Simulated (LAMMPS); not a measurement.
Dislocation glide with the stress varied; first case: a periodic row of edge dislocations in Ni (fcc), 136 Å apart on the (111) plane, under a shear stress of 50 MPa at 300 K (19620 atoms).

Computed with classical MD, pair style eam/alloy, file CuNi.eam.alloy; code LAMMPS.

```
stress (MPa)         speed         drag
------------  ------------  -----------
50            650 ± 15 m/s  1.9e-5 Pa s
100           1549 ± 6 m/s  1.6e-5 Pa s
200           1837 ± 2 m/s  2.7e-5 Pa s
```

Drag is τ b / v. It rises from 100 to 200 MPa, where speed no longer grows in proportion to stress, so the value at 200 MPa is not the low-speed coefficient. Each row is one run of 100 ps, and at 50 MPa the speed wandered during the run by more than its error bar, so the slightly higher drag there than at 100 MPa is no firm trend.

Uncertainties are statistical and leave out the potential's own error.
